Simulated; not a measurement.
The structure below was relaxed with PBE/PAW, no spin-orbit coupling, earlier PAW set.

Space group I4₁/amd, origin choice 1 (No. 141); a = 5.0498 Å, b = 5.0498 Å, c = 8.2395 Å, α = 90.00°, β = 90.00°, γ = 90.00°

```csv
atom,site,symmetry,x,y,z
Mo,8e,2mm.,0.0000,0.0000,0.1437
Cl,4b,-4m2,0.0000,0.0000,0.5000
```

Problem. Write out a cell with all atoms.

Solution. 
```cif
data_Cl4Mo8
_chemical_formula_sum 'Mo8 Cl4'
_space_group_name_H-M_alt 'P 1'
_space_group_IT_number 1
_cell_length_a 5.04977
_cell_length_b 5.04977
_cell_length_c 8.23947
_cell_angle_alpha 90.000
_cell_angle_beta 90.000
_cell_angle_gamma 90.000
loop_
_space_group_symop_operation_xyz
  'x, y, z'
loop_
_atom_site_label
_atom_site_type_symbol
_atom_site_fract_x
_atom_site_fract_y
_atom_site_fract_z
_atom_site_occupancy
Mo1 Mo 0.00000 0.50000 0.39373 1
Mo2 Mo 0.00000 0.00000 0.14373 1
Mo3 Mo 0.50000 0.50000 0.35627 1
Mo4 Mo 0.00000 0.50000 0.10627 1
Cl1 Cl 0.50000 0.00000 0.25000 1
Cl2 Cl 0.50000 0.50000 0.00000 1
Mo5 Mo 0.50000 0.00000 0.89373 1
Mo6 Mo 0.50000 0.50000 0.64373 1
Mo7 Mo 0.00000 0.00000 0.85627 1
Mo8 Mo 0.50000 0.00000 0.60627 1
Cl3 Cl 0.00000 0.50000 0.75000 1
Cl4 Cl 0.00000 0.00000 0.50000 1
```
This is the conventional cell.

Whether these cells are dynamically stable was not tested. No Hubbard U is applied, and correlation can decide whether such a compound is a metal. All final runs are without spin polarisation. The cell was made from Mo2N by this change: N → Cl; the result is a hypothetical phase, not in the database extracts checked. Mo2Cl has a high density of states at the Fermi level and may be magnetic at this level.
